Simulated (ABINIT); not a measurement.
A self-consistent single point of Bi2TeSe2 (R3m, 5 atoms in the cell) with ABINIT

Method: PBEsol, norm-conserving pseudopotentials (PseudoDojo nc-sr-04 PBEsol standard) (plane waves; ABINIT).

The input file:

```
# Bi2TeSe2, PseudoDojo nc-sr-04 PBEsol standard
pp_dirpath "./"
pseudos "Bi.upf, Te.upf, Se.upf"
acell 3*1.0 Angstrom
rprim
         2.1218100797    1.2250279058   10.2464869659
        -2.1218100797    1.2250279058   10.2464869659
         0.0000000000   -2.4500549562   10.2464870682
natom 5
ntypat 3
znucl 83 52 34
typat 1 1 2 3 3
xcart
         0.0000000000    0.0000005188   18.6438827095
         0.0000000000    0.0000003394   12.1972029486
         0.0000000000    0.0000001839    6.6077545366
         0.0000000000    0.0000000021    0.0746968902
         0.0000000000    0.0000006666   23.9557845281
      Angstrom
ecut 43
occopt 3
tsmear 0.00183747
nband 49
kptopt 1
ngkpt 4 4 4
nshiftk 1
shiftk 0 0 0
nstep 100
tolvrs 1.0e-10
prtwf 0
prtden 0
prtvol 1
enunit 2
```

Log, with long lists cut:

```
 Symmetries : space group R3 m (#160); Bravais hR (rhombohedral)

 -outvars: echo values of preprocessed input variables --------
            acell      1.8897261329E+00  1.8897261329E+00  1.8897261329E+00 Bohr
             ecut      4.30000000E+01 Hartree
           enunit           2
              ixc     -116133
         kptrlatt        4    0    0      0    4    0      0    0    4
          kptrlen      3.20771197E+01
            natom           5
            nband          49
            ngfft         120     120     120
             nkpt          13
            nstep         100
             nsym           6
           ntypat           3
           occopt           3
            rprim      2.1218100797E+00  1.2250279058E+00  1.0246486966E+01
                      -2.1218100797E+00  1.2250279058E+00  1.0246486966E+01
                       0.0000000000E+00 -2.4500549562E+00  1.0246487068E+01
          spgroup         160
           tolvrs      1.00000000E-10
           tsmear      1.83747000E-03 Hartree
            typat      1  1  2  3  3
             xred      6.0651300000E-01  6.0651300000E-01  6.0651299999E-01
                       3.9679300000E-01  3.9679300000E-01  3.9679299999E-01
                       2.1496000000E-01  2.1496000000E-01  2.1495999999E-01
                       2.4300000022E-03  2.4300000022E-03  2.4299999927E-03
                       7.7931700000E-01  7.7931700000E-01  7.7931699999E-01
            znucl       83.00000   52.00000   34.00000

== DATASET  1 ==================================================================

 Real(R)+Recip(G) space primitive vectors, cartesian coordinates (Bohr,Bohr^-1):
 R(1)=  4.0096400  2.3149672 19.3630542  G(1)=  0.1246995  0.0719953  0.0172149
 R(2)= -4.0096400  2.3149672 19.3630542  G(2)= -0.1246995  0.0719953  0.0172149
 R(3)=  0.0000000 -4.6299329 19.3630544  G(3)=  0.0000000 -0.1439906  0.0172149
 Unit cell volume ucvol=  1.0783885E+03 bohr^3
 Angles (23,13,12)=  2.32376092E+01  2.32376092E+01  2.32376092E+01 degrees

 getcut: wavevector=  0.0000  0.0000  0.0000  ngfft= 120 120 120
         ecut(hartree)=     43.000   => boxcut(ratio)=   2.04194

12 -116133 3 -1 1474                          pspcod,pspxc,lmax,lloc,mmax
     nproj     2     2     2     2

12 -116133 3 -1 1294                          pspcod,pspxc,lmax,lloc,mmax
     nproj     3     2     2     2

12 -116133 2 -1 1198                          pspcod,pspxc,lmax,lloc,mmax
     nproj     2     2     2     0

   1.41496070E+04                                ecore*ucvol(ha*bohr**3)

_setup2: Arith. and geom. avg. npw (full set) are   14525.547   14525.535

--- !BeginCycle
solver: {iscf: 7, nstep: 100, nline: 4, wfoptalg: 0, }
tolerances: {tolvrs: 1.00E-10, }
...

     iter   Etot(hartree)      deltaE(h)  residm     vres2
 ETOT  1  -505.94229176328    -5.059E+02 1.462E+00 7.790E+03
 ETOT  2  -510.17611447920    -4.234E+00 2.653E-02 6.862E+03
 ETOT  3  -510.22387186438    -4.776E-02 2.324E-02 2.692E+03
 ETOT  4  -510.24518582727    -2.131E-02 6.037E-03 2.945E+02
 ETOT  5  -510.24689053429    -1.705E-03 2.811E-03 1.631E+01
 ETOT  6  -510.24695206581    -6.153E-05 2.171E-03 2.411E+00
   [... 7 lines left out ...]
 ETOT 14  -510.24695976552    -3.399E-11 8.050E-04 1.781E-07
 ETOT 15  -510.24695976550     1.774E-11 4.114E-04 7.391E-09
 ETOT 16  -510.24695976548     2.831E-11 5.687E-04 1.342E-09
 ETOT 17  -510.24695976552    -4.223E-11 2.623E-04 3.372E-10
 ETOT 18  -510.24695976551     1.143E-11 3.439E-04 3.146E-11

 At SCF step   18       vres2   =  3.15E-11 < tolvrs=  1.00E-10 =>converged.

 Cartesian components of stress tensor (hartree/bohr^3)
  sigma(1 1)=  5.11810619E-05  sigma(3 2)=  3.68878539E-13
  sigma(2 2)=  5.11810622E-05  sigma(3 1)=  0.00000000E+00
  sigma(3 3)=  6.06211590E-05  sigma(2 1)=  0.00000000E+00

 ----iterations are completed or convergence reached----

 reduced coordinates (array xred) for    5 atoms
       0.606513000003      0.606513000003      0.606512999994
       0.396793000004      0.396793000004      0.396792999995
       0.214960000004      0.214960000004      0.214959999995
       0.002430000002      0.002430000002      0.002429999993
       0.779317000002      0.779317000002      0.779316999992
 cartesian forces (eV/Angstrom) at end:
    1     -0.00000000000000     0.00000000271861     0.09766489121756
    2      0.00000000000000    -0.00000000119992    -0.04310648215844
    3     -0.00000000000000     0.00000000142293     0.05111827772923
    4     -0.00000000000000    -0.00000000202470    -0.07273642772152
    5     -0.00000000000000    -0.00000000091693    -0.03294025906683
 frms,max,avg= 3.6864913E-02 9.7664891E-02   0.000E+00 -8.951E-13 -3.216E-05 e/A
 length scales=  1.889726132886  1.889726132886  1.889726132886 bohr
              =  1.000000000000  1.000000000000  1.000000000000 angstroms
 Fermi (or HOMO) energy (hartree) =   0.14116   Average Vxc (hartree)=  -0.36011
 Eigenvalues (hartree) for nkpt=  13  k points:
 kpt#   1, nband= 49, wtk=  0.01563, kpt=  0.0000  0.0000  0.0000 (reduced coord)
  -1.59866   -1.59866   -1.59754   -1.59754   -1.59723   -1.59713   -1.59677   -1.59677
  -1.59526   -1.59526   -1.19701   -1.19701   -1.19700   -1.19684   -1.19684   -0.70315
  -0.70315   -0.70311   -0.70268   -0.70268   -0.70104   -0.70104   -0.70045   -0.70025
  -0.70025   -0.37476   -0.34191   -0.30411   -0.19857   -0.17150    0.06062    0.07103
   0.07103    0.07534    0.08482    0.08482    0.11132    0.11132    0.13116    0.15007
   0.18977    0.18977    0.21614    0.23291    0.23291    0.35132    0.37794    0.38631
   0.38652
      occupation numbers for kpt#   1
   2.00000    2.00000    2.00000    2.00000    2.00000    2.00000    2.00000    2.00000
   2.00000    2.00000    2.00000    2.00000    2.00000    2.00000    2.00000    2.00000
   2.00000    2.00000    2.00000    2.00000    2.00000    2.00000    2.00000    2.00000
   2.00000    2.00000    2.00000    2.00000    2.00000    2.00000    2.00000    2.00000
   2.00000    2.00000    2.00000    2.00000    2.00000    2.00000    1.99138    0.01556
   0.00000    0.00000    0.00000    0.00000    0.00000    0.00000    0.00000    0.00000
   0.00000
 prteigrs : prtvol=0 or 1, do not print more k-points.

 Fermi (or HOMO) energy (eV) =   3.84108   Average Vxc (eV)=  -9.79912
 Eigenvalues (   eV  ) for nkpt=  13  k points:
 kpt#   1, nband= 49, wtk=  0.01563, kpt=  0.0000  0.0000  0.0000 (reduced coord)
 -43.50162  -43.50162  -43.47119  -43.47119  -43.46283  -43.46004  -43.45025  -43.45025
 -43.40917  -43.40917  -32.57230  -32.57230  -32.57190  -32.56761  -32.56761  -19.13361
 -19.13361  -19.13247  -19.12101  -19.12101  -19.07636  -19.07636  -19.06026  -19.05479
 -19.05479  -10.19784   -9.30371   -8.27523   -5.40327   -4.66671    1.64953    1.93275
   1.93275    2.05001    2.30819    2.30819    3.02910    3.02910    3.56896    4.08349
   5.16395    5.16395    5.88142    6.33775    6.33775    9.55988   10.28426   10.51209
  10.51780
 prteigrs : prtvol=0 or 1, do not print more k-points.

--- !EnergyTerms
comment             : Components of total free energy in Hartree
kinetic             :  2.91747380995304E+02
hartree             :  1.45746349785823E+02
xc                  : -1.14650512592454E+02
Ewald energy        : -2.76947796343053E+02
psp_core            :  1.31210665471532E+01
local_psp           : -4.03846204452870E+02
non_local_psp       : -1.65417237144922E+02
internal            : -5.10246953205019E+02
'-kT*entropy'       : -6.56048829692432E-06
total_energy        : -5.10246959765507E+02
total_energy_eV     : -1.38845258855772E+04
band_energy         : -5.97675947365078E+01
...

-Cartesian components of stress tensor (GPa)         [Pressure= -1.5984E+00 GPa]
- sigma(1 1)=  1.50579857E+00  sigma(3 2)=  1.08527795E-08
- sigma(2 2)=  1.50579859E+00  sigma(3 1)=  0.00000000E+00
- sigma(3 3)=  1.78353577E+00  sigma(2 1)=  0.00000000E+00

 Calculation completed.
```

The run converged in 18 iterations.

The starting cell comes from a database of computed structures (which also holds hypothetical and non-ambient phases and stackings), without a prior relaxation at this level.

Cost on one core of a shared machine: roughly 20 min.
